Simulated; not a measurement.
Start of a relaxation of Ta(As,P) alloy cell Ta2AsP (NbAs type start), prepared with a machine-learned potential:

```
CELL_PARAMETERS angstrom
      1.70075    -1.69818    -5.81823
     -6.80306     0.00017    -0.00006
     -0.00017     6.79290    -0.00011
ATOMIC_POSITIONS crystal
  Ta 0.00218 0.26351 0.74536
  Ta 0.00544 0.73829 0.74626
  Ta 0.00931 0.25476 0.25820
  Ta 0.01047 0.75010 0.25816
  Ta 0.49700 0.12943 0.86325
  Ta 0.48976 0.61810 0.86954
  Ta 0.49516 0.12948 0.38458
  Ta 0.49010 0.61740 0.37535
  P  0.16194 0.04070 0.54444
  P  0.16744 0.54139 0.53996
  As 0.16434 0.04114 0.03698
  P  0.16503 0.54075 0.04294
  As 0.66721 0.41593 0.16655
  As 0.66527 0.91666 0.16709
  P  0.66513 0.41956 0.66597
  As 0.67221 0.91481 0.66739
```

Calculation: PBE (plane waves to 420 eV, PAW). Spin–orbit coupling is left out; the runs are not spin-polarised. Its k-point mesh 5×5×5, Fermi–Dirac width 0.05 eV.

Held fixed: nothing of the cell; free forces relaxed under 0.03 eV/Å.

What does it relax into, and how much energy is released?

The energy falls by 0.038 eV, and the end has space group P1.

```
CELL_PARAMETERS angstrom
      1.70374    -1.69341    -5.78784
     -6.82038     0.00016    -0.00163
     -0.00016     6.78152    -0.00235
ATOMIC_POSITIONS crystal
  Ta 0.00140 0.25951 0.74611
  Ta 0.00337 0.74134 0.74646
  Ta 0.00735 0.25466 0.25687
  Ta 0.00815 0.74903 0.25712
  Ta 0.49864 0.12961 0.86551
  Ta 0.49340 0.61902 0.86997
  Ta 0.49712 0.12929 0.38298
  Ta 0.49293 0.61875 0.37643
  P  0.16408 0.04124 0.54300
  P  0.16693 0.54128 0.54136
  As 0.16565 0.04161 0.03925
  P  0.16511 0.54075 0.04179
  As 0.66642 0.41619 0.16651
  As 0.66412 0.91655 0.16622
  P  0.66519 0.41815 0.66585
  As 0.66814 0.91502 0.66655
```
